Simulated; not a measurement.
K2S: response to strain

The reference is K2S in the anti-fluorite structure (space group Fm-3m, No. 225; a = 7.336 Å). Axes: x, y, z lie along the cube axes.

Strains are applied to the cell and any free atomic positions relax; under biaxial strain the out-of-plane vector relaxes too.

Level of theory: PBEsol (PAW, spin-orbit coupling left out).

Notes on the quantities. pressure: mean of the normal stresses, compression positive.

```csv
change,pressure,ratio −ε⊥/ε∥
base,0.01 GPa,–
"biaxial strain −2.08 %, plane normal [111], relaxed out of plane",0.50 GPa,0.92
"biaxial strain −1.25 %, plane normal [111], relaxed out of plane",0.29 GPa,0.90
"biaxial strain −0.83 %, plane normal [111], relaxed out of plane",0.20 GPa,0.89
"biaxial strain +0.42 %, plane normal [111], relaxed out of plane",-0.09 GPa,–
"biaxial strain +0.83 %, plane normal [111], relaxed out of plane",-0.18 GPa,0.83
"biaxial strain +1.25 %, plane normal [111], relaxed out of plane",-0.27 GPa,0.83
"biaxial strain +1.67 %, plane normal [111], relaxed out of plane",-0.36 GPa,0.83
"biaxial strain +2.08 %, plane normal [111], relaxed out of plane",-0.44 GPa,0.84
"biaxial strain +2.50 %, plane normal [111], relaxed out of plane",-0.52 GPa,0.84
```

No phonon test of stability was made.
